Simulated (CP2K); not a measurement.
```
Bi2Te3
1.0
   10.52558     0.00000     0.00000
    9.60512     4.30459     0.00000
    9.60512     2.05388     3.78299
Bi Te
2 3
Direct
  0.40163   0.40163   0.40163
  0.60000   0.60000   0.60000
  0.00000   0.00000   0.00000
  0.21000   0.21000   0.21000
  0.79000   0.79000   0.79000
```

Method of the run: PBE, GPW, TZVP-MOLOPT-SR-GTH basis, GTH-PBE potentials (GTH_POTENTIALS) (CP2K 2026.2). The SCF threshold EPS_SCF is 1e-12, with at most 100 iterations.

The set-up and first iterations of a CP2K log for Bi2Te3 (R3m, 5 atoms in the cell):

```
 GLOBAL| Method name                                                        CP2K
 GLOBAL| Project name                                                       calc
 GLOBAL| Run type                                                   ENERGY_FORCE

 CELL| Volume [angstrom^3]:                                           171.400923
 CELL| Vector a [angstrom]:      10.526     0.000     0.000   |a| =    10.525577
 CELL| Vector b [angstrom]:       9.605     4.305     0.000   |b| =    10.525577
 CELL| Vector c [angstrom]:       9.605     2.054     3.783   |c| =    10.525576
 CELL| Angle (b,c), alpha [degree]:                                    24.139807
 CELL| Angle (a,c), beta  [degree]:                                    24.139808
 CELL| Angle (a,b), gamma [degree]:                                    24.139807
 CELL| Numerically orthorhombic:                                              NO
   [... lines left out ...]
 BRILLOUIN| K-point symmetry accuracy                               0.100000E-05
 BRILLOUIN| K-Point point group symmetrization                               OFF
 BRILLOUIN| Wavefunction type                                            COMPLEX
 BRILLOUIN| List of Kpoints [2 Pi/Bohr]                                       14
 BRILLOUIN| Number           Weight            X              Y              Z
 BRILLOUIN|     1           0.07407       -0.33333       -0.33333       -0.33333
 BRILLOUIN|     2           0.07407       -0.33333       -0.33333        0.00000
 BRILLOUIN|     3           0.07407       -0.33333       -0.33333        0.33333
   [... 11 lines left out ...]
 *******************************************************************************

 Extrapolation method: initial_guess

 Re-scaling the density matrix to get the right number of electrons
                  # Electrons              Trace(P)               Scaling factor
                           28                28.000                        1.000

 Number of electrons:                                                         28
 Number of occupied orbitals:                                                 14
 Number of molecular orbitals:                                                20

 Number of orbital functions:                                                 85
 Number of independent orbital functions:                                     85
 SCF WAVEFUNCTION OPTIMIZATION

  Step     Update method      Time    Convergence         Total energy    Change
     1 NoMix/Diag. 0.20E+00      -     4.71587273       -35.7227378018 -3.57E+01
     2 Broy./Diag. 0.20E+00      -     0.06262546       -35.6142279681  1.09E-01
     3 Broy./Diag. 0.20E+00      -     0.36180415       -35.5853300909  2.89E-02
     4 Broy./Diag. 0.20E+00      -     0.01252214       -35.6964425548 -1.11E-01
     5 Broy./Diag. 0.20E+00      -     0.07059895       -35.6461612806  5.03E-02
     6 Broy./Diag. 0.20E+00      -     0.00604387       -35.6381815602  7.98E-03
```

### Question
How does the run end?

### Answer
The run ended unconverged after 100 iterations. The convergence measure hovers around 1e-11 and doesn't get below the very tight threshold of 1e-12, though the total energy has stopped changing in the printed digits. CP2K therefore aborts before it gives the forces. The log goes on:

```
   [... 90 lines left out ...]
    97 Broy./Diag. 0.20E+00      -     1.0600E-11       -35.5942247343 -1.42E-14
    98 Broy./Diag. 0.20E+00      -     6.6749E-12       -35.5942247343  6.89E-13
    99 Broy./Diag. 0.20E+00      -     9.1228E-12       -35.5942247343 -6.89E-13
   100 Broy./Diag. 0.20E+00      -     1.6594E-11       -35.5942247343  7.11E-15
  Leaving inner SCF loop after reaching   100 steps.

  Overlap energy of the core charge distribution:               0.00000000013112
  Self energy of the core charge distribution:                -76.29838004456829
  Core Hamiltonian energy:                                     15.30554524376792
  Hartree energy:                                              33.51738452825117
  Exchange-correlation energy:                                 -8.11877446164809
  Electronic entropic energy:                                  -0.00000000020731
  Fermi energy:                                                 0.16799060197262

  Total energy:                                               -35.59422473427347
  Total energy (extrapolated to T->0):                        -35.59422473416982

 *******************************************************************************
 *   ___                                                                       *
   [... lines left out ...]
 * /| |                                                                        *
 * / \                                                            qs_scf.F:702 *
 *******************************************************************************

 ===== Routine Calling Stack =====

            4 scf_env_do_scf
            3 qs_energies
            2 qs_forces
            1 CP2K
Abort(1) on node 0 (rank 0 in comm 0): application called MPI_Abort(MPI_COMM_WORLD, 1) - process 0
```

The starting cell has typed, rounded lattice constants, without a prior relaxation at this level. Its lattice was rescaled by up to half a per cent. One atom was moved a little off its site on purpose. Values carry the incompleteness of an atom-centred basis.

The run was DFT PBE, GPW, TZVP-MOLOPT-SR-GTH basis, GTH-PBE potentials (GTH_POTENTIALS). Main settings of its input:

* **CUTOFF**: 400 Ry
* **REL_CUTOFF**: 50 Ry
* **SMEAR/METHOD**: FERMI_DIRAC
* **ELECTRONIC_TEMPERATURE**: 116.05 K
* **KPOINTS/SCHEME**: MONKHORST-PACK 3 3 3
* **XC_FUNCTIONAL**: PBE
* **Bi/BASIS_SET**: TZVP-MOLOPT-SR-GTH
* **Bi/POTENTIAL**: GTH-PBE-q5
* **Te/BASIS_SET**: TZVP-MOLOPT-SR-GTH
* **Te/POTENTIAL**: GTH-PBE-q6
* **METHOD**: GPW
* **EPS_DEFAULT**: 1e-10
